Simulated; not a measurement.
Band gap of Bi2Te2S (within 0.1 Å of I4/mmm, No. 139, 5 atoms in the cell; start mp-632485; a measured phase of this formula has another space group) at several levels of theory

No measured value is used here.

Unless a cell is named, each level is at its own relaxed cell (LDA 33.63 Å³/atom).

Put these levels in order of the band gap that they give for Bi2Te2S (within 0.1 Å of I4/mmm, No. 139, 5 atoms in the cell; start mp-632485; a measured phase of this formula has another space group), smallest first: HSE06, LDA, PBE0, PBEsol+SOC.

PBEsol+SOC (0.00 eV), LDA (0.17 eV), HSE06 (0.44 eV), PBE0 (0.96 eV)

Computed values are for a static lattice. Spin–orbit coupling is included only where a level's name says +SOC; with heavier elements it mostly lowers gaps and can invert bands. A gap of zero means that the bands touch or overlap; how far they overlap is not shown.  Values are at the PBEsol cell; LDA at the level's own relaxed cell. Cutoffs and k meshes differ between the levels. The program's density-functional and Hartree–Fock values are scalar-relativistic unless marked +SOC, with PAW data made under PBE.

A start named mp-… is a Materials Project structure, which need not be a measured phase.
